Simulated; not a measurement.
An ideal cubic perovskite cell is held by its symmetry; such compounds can tilt or shift off centre at room temperature. Cells marked so need not be the phases stable at ambient conditions, and some may be hypothetical.

 Where the default PAW files enter, the runs use the earlier of the program's two default sets.

The gap is the functional's own. No spin-orbit coupling. Mid-gap values are interpolated on the energy grid.

A. HfPbO3 (Pm-3m, cubic perovskite, not sure to be the ambient phase, 5 atoms a cell, 14.4 Å³ an atom, -3 GPa at this level), along the normal of (111)
B. KMgF3 (Pm-3m, cubic perovskite, not sure to be the ambient phase, 5 atoms a cell, 12.6 Å³ an atom), along the normal of (001)
C. InF$_{3}$ (R-3c, not sure to be the ambient phase, 8 atoms a cell, 14.4 Å³ an atom), along the normal of (001)
D. TlF (P4/nmm, not sure to be the ambient phase, 4 atoms a cell, 22.1 Å³ an atom), along the normal of (001)

**Question.** Put the candidates in order of mid-gap decay constant of the slowest evanescent state, highest first, for r2SCAN.

**Answer.** B (0.58 1/Å), C (0.44 1/Å), D (0.36 1/Å), A (0.23 1/Å)
